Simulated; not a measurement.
Starting structure for the (332) surface of fcc Pb in its 1x1 cell, outermost plane spacing 0.54 Å in the ideal cut.

```
CELL_PARAMETERS angstrom
      3.56286     0.00000     0.00000
      0.00000    16.71131     0.00000
      0.00000     0.00000    26.50000
ATOMIC_POSITIONS crystal
  Pb 0.50000 0.81818 0.30745
  Pb 0.00000 0.63636 0.32772
  Pb 0.50000 0.45455 0.34798
  Pb 0.00000 0.27273 0.36825
  Pb 0.50000 0.09091 0.38852
  Pb 0.00000 0.90909 0.40879
  Pb 0.50000 0.72727 0.42906
  Pb 0.00000 0.54545 0.44933
  Pb 0.50000 0.36364 0.46960
  Pb 0.00000 0.18182 0.48987
  Pb 0.50000 0.00000 0.51013
  Pb 0.00000 0.81818 0.53040
  Pb 0.50000 0.63636 0.55067
  Pb 0.00000 0.45455 0.57094
  Pb 0.50000 0.27273 0.59121
  Pb 0.00000 0.09091 0.61148
  Pb 0.50000 0.90909 0.63175
  Pb 0.00000 0.72727 0.65202
  Pb 0.50000 0.54545 0.67228
  Pb 0.00000 0.36364 0.69255
```

Computed with PBE (plane waves to 420 eV, PAW).

Slab: 20 atoms, 10.2 Å thick at the start (thin: gaps and levels are the slab's own); k 11x3x1, smearing 0.1 eV, dipole-corrected; all atoms relaxed; start symmetry kept, larger cells not searched; no spin, no spin-orbit, no U.

Task: Which atoms move most when this structure relaxes, how far, and what energy is gained?

Result: the energy falls by 0.29 eV. Moves over a fifth of the largest (Å, atoms counted from 1):

| atom | Δx | Δy | Δz |
|---|---|---|---|
| Pb1 | 0.00 | -0.14 | 0.21 |
| Pb20 | 0.00 | 0.14 | -0.21 |
| Pb5 | 0.00 | 0.15 | 0.13 |
| Pb16 | 0.00 | -0.15 | -0.13 |
| Pb4 | 0.00 | 0.10 | 0.09 |
| Pb17 | 0.00 | -0.10 | -0.09 |
| Pb3 | 0.00 | 0.07 | 0.08 |
| Pb18 | 0.00 | -0.07 | -0.08 |
| Pb6 | 0.00 | 0.07 | -0.06 |
| Pb8 | 0.00 | 0.06 | -0.07 |
| Pb13 | 0.00 | -0.06 | 0.07 |
| Pb15 | 0.00 | -0.07 | 0.06 |
| Pb2 | 0.00 | 0.03 | 0.07 |
| Pb19 | 0.00 | -0.03 | -0.07 |
| Pb7 | 0.00 | 0.05 | 0.01 |
| Pb14 | 0.00 | -0.05 | -0.01 |

Path of the relaxation:

| step | E − E_final (eV) | largest force component (eV/Å) |
|---|---|---|
| 1 | 0.290 | 0.415 |
| 2 | 0.034 | 0.142 |
| 3 | 0.007 | 0.098 |
| 4 | 0.000 | 0.011 |
| 5 | 0.000 | 0.011 |
